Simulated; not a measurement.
Abridged output:

```
Relaxation: its limit of steps is 50 (relax.max_steps)
Pseudopotential: W, paw, valence charge 14
Pseudopotential: C, paw, valence charge 4
Crystal: 2 atoms, lattice volume = 20.736 Å³
Basis set: ecut = 420 eV, 405 PW (Γ), exchange–correlation on 40×40×40 points (8 copies of the dense FFT grid, shifted against one another)
Bands: 13, of which v1, the nominal top of the filled ones, is band 9 counted from 1 (8 counted from 0)
Symmetry: 4 space group operations
k-points: 1584 of 10580 (time reversal used)
Functional: x = pbe(κ = 0.804, μ = 0.2195149727645171), c = pbe(β = 0.06672455060314922)
SCF iter   1: F=—  HF=-10636.049584 eV  |F-HF|=—  |Δ(HF+E_count)|=         —  Δρ=7.15e-3  dr2=2.40e-3  ethr=1.77e-3  ⟨swp⟩=5.2  Hψ=100319  notcnv=0
SCF iter   2: F=—  HF=-10636.052113 eV  |F-HF|=—  |Δ(HF+E_count)|=   2.53e-3  Δρ=4.15e-3  dr2=8.50e-4  ethr=1.34e-5  ⟨swp⟩=2.0  Hψ=39821  notcnv=0
SCF 1 converged in 8 iterations: F = -10636.053141 eV  dr2 = 2.05e-11
relax step   1: F+E_penalty+E_count = -10636.05314051 eV  Δ(F+E_penalty+E_count) = +0.000e0 eV  max|allowed force component| = 7.861e-2 eV/Å  Δτ_max = 0.0000 Å  (8 SCF iters, accepted)
Crystal: 2 atoms, lattice volume = 20.736 Å³
SCF iter   1: F=—  HF=-10636.053351 eV  |F-HF|=—  |Δ(HF+E_count)|=         —  Δρ=4.97e-4  dr2=4.26e-5  ethr=2.36e-7  ⟨swp⟩=1.0  Hψ=79415  notcnv=0
SCF iter   2: F=—  HF=-10636.053333 eV  |F-HF|=—  |Δ(HF+E_count)|=   1.84e-5  Δρ=1.51e-4  dr2=2.40e-6  ethr=2.36e-7  ⟨swp⟩=2.1  Hψ=25966  notcnv=0
SCF 2 converged in 6 iterations: F = -10636.053331 eV  dr2 = 6.63e-13
relax step   2: F+E_penalty+E_count = -10636.05333136 eV  Δ(F+E_penalty+E_count) = -1.909e-4 eV  max|allowed force component| = 1.570e-2 eV/Å  Δτ_max = 0.0020 Å  (6 SCF iters, accepted)
Crystal: 2 atoms, lattice volume = 20.736 Å³
SCF iter   1: F=—  HF=-10636.053342 eV  |F-HF|=—  |Δ(HF+E_count)|=         —  Δρ=1.24e-4  dr2=2.65e-6  ethr=1.47e-7  ⟨swp⟩=2.0  Hψ=53317  notcnv=0
SCF iter   2: F=—  HF=-10636.053340 eV  |F-HF|=—  |Δ(HF+E_count)|=   2.58e-6  Δρ=3.77e-5  dr2=1.51e-7  ethr=1.47e-8  ⟨swp⟩=1.5  Hψ=35972  notcnv=0
SCF 3 converged in 6 iterations: F = -10636.053339 eV  dr2 = 3.81e-14
relax step   3: F+E_penalty+E_count = -10636.05333926 eV  Δ(F+E_penalty+E_count) = -7.896e-6 eV  max|allowed force component| = 1.487e-5 eV/Å  Δτ_max = 0.0005 Å  (6 SCF iters, accepted)
SCF converged after 6 iterations
Free energy (F): -10636.053339 eV
Internal energy: -10636.043647 eV  (E = F + TS)
E sigma→0 (E₀):  -10636.048493 eV
Entropy (-TS):   -0.009692 eV (-4.846 meV/atom)
Fermi energy:    20.618269 eV
--- Forces (eV/Å), atoms counted from 1 ---
  atom   1  W     -0.00000000    -0.00001485     0.00000000
  atom   2  C      0.00000000     0.00001489     0.00000000
--- Stress (GPa, compression-positive) ---
       11.082427      -0.000000       0.000000
       -0.000000       3.504448       0.000000
        0.000000       0.000000       2.648173
  P = ⅓ Tr σ = 5.7450 GPa (57.450 kbar)
--- Relaxed structure (3 steps of the walk, 3 accepted, 0 SCFs on fresh bases) ---
  atoms:
    - { symbol: W, position: [0.0004989655486002256, 0.0009979310972004234, 0.0] }
    - { symbol: C, position: [0.33283436780139974, 0.6656687356027994, 0.49999999999999994] }
```

Task: What was computed, and what are the main results?

Result: WC, 2 atoms in the cell, with plane-wave PAW DFT at the PBE level (420 eV), without spin-orbit coupling. The last SCF converged to F = -10636.053339 eV, or -5318.0267 eV per atom, at a pressure of 5.75 GPa. The total energy compares only with runs of the same code, potentials and settings.

The cells carry an imposed strain or load. Stability against distortions was not tested. All final runs are without spin polarisation. The cell was made from WC (space group P-6m2, No. 187) by this change: uniaxial strain ε_xx = −1.50 %.

Keys are those of the program.
